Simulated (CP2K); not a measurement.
A series of runs on Na (P6_3/mmc, 2 atoms in the cell)

Na is modelled in the hexagonal space group P6₃/mmc (No. 194), the hcp (Mg type) structure, Pearson symbol hP2. Cell: a = b = 3.6888 Å, c = 6.2692 Å, α = β = 90.00°, γ = 120.00°. Na on 2c is coordinated by 12 Na at 3.689–3.790 Å (anticuboctahedral). (Neighbours: up to the widest gap in distance over summed covalent radii, below 1.35, at either atom.)

Base run A: CP2K with PBE, GPW, DZVP-MOLOPT-SR-GTH basis, GTH-PBE potentials (GTH_POTENTIALS), self-consistent single point.

Its settings: CUTOFF = 950 Ry; REL_CUTOFF = 50 Ry; SMEAR/METHOD = METHFESSEL_PAXTON; SIGMA = 0.272 eV; KPOINTS/SCHEME = MONKHORST-PACK 8 8 5; GAMMA_CENTERED = T; XC_FUNCTIONAL = PBE; Na/BASIS_SET = DZVP-MOLOPT-SR-GTH; Na/POTENTIAL = GTH-PBE-q9; METHOD = GPW; EPS_DEFAULT = 1e-11; NGRIDS = 5; SCF_GUESS = ATOMIC; EPS_SCF = 1e-06; MAX_SCF = 100; ADDED_MOS = 4; MIXING/METHOD = BROYDEN_MIXING; MIXING/ALPHA = 0.3; MIXING/NBUFFER = 10.

The starting cell comes from a database of computed structures (which also holds hypothetical and non-ambient phases and stackings), without a prior relaxation at this level. Values carry the incompleteness of an atom-centred basis. Symmetry makes the forces on the 2c site zero, so the largest force printed here is numerical noise. TS is the Methfessel–Paxton smearing term, which can be negative, and not a thermal entropy.

ΔF is the free energy per atom less that of run A. 

Run A gave: pressure (GPa) 0.38; largest force (eV/Å) 0.006; TS (meV/atom) 0.2; k-points 162.

Runs:
- B: SIGMA, KPOINTS/SCHEME = 0.03 eV, MONKHORST-PACK 6 6 3
- C: SIGMA, KPOINTS/SCHEME = 0.1 eV, MONKHORST-PACK 6 6 3
- D: SIGMA, KPOINTS/SCHEME = 0.3 eV, MONKHORST-PACK 6 6 3
- E: SIGMA, KPOINTS/SCHEME = 0.03 eV, MONKHORST-PACK 7 7 4
- F: SIGMA, KPOINTS/SCHEME = 0.1 eV, MONKHORST-PACK 7 7 4
- G: SIGMA, KPOINTS/SCHEME = 0.3 eV, MONKHORST-PACK 7 7 4
- H: SIGMA, KPOINTS/SCHEME = 0.03 eV, MONKHORST-PACK 8 8 5
- I: SIGMA, KPOINTS/SCHEME = 0.1 eV, MONKHORST-PACK 8 8 5
- J: SIGMA, KPOINTS/SCHEME = 0.3 eV, MONKHORST-PACK 8 8 5
- K: SIGMA, KPOINTS/SCHEME = 0.03 eV, MONKHORST-PACK 10 10 5
- L: SIGMA, KPOINTS/SCHEME = 0.1 eV, MONKHORST-PACK 10 10 5
- M: SIGMA, KPOINTS/SCHEME = 0.3 eV, MONKHORST-PACK 10 10 5

Q: What does run M change against A?

A: The free energy goes down by 3.4 meV/atom, the pressure moves little (0.38 to 0.37 GPa) and the largest force stays at 0.006 eV/Å.

Q: What does run L change against A?

A: The free energy drops by 2.8 meV/atom, the pressure hardly changes (0.38 to 0.37 GPa) and the largest force stays at 0.006 eV/Å.

```csv
run,ΔF (meV/atom),pressure (GPa),largest force (eV/Å),TS (meV/atom),k-points
A,0.00,0.38,0.006,0.2,162
B,22.9,0.44,0.006,0.8,56
C,20.9,0.44,0.006,3.6,56
D,14.6,0.44,0.006,7.4,56
E,-9.9,0.35,0.006,0.2,99
F,-10.2,0.35,0.006,0.3,99
G,-10.3,0.35,0.006,0.4,99
H,0.17,0.38,0.006,0.3,162
I,-0.42,0.38,0.006,0.4,162
J,-0.05,0.38,0.006,0.9,162
K,-2.5,0.37,0.006,-0.1,252
L,-2.8,0.37,0.006,0.5,252
M,-3.4,0.37,0.006,1.2,252
```
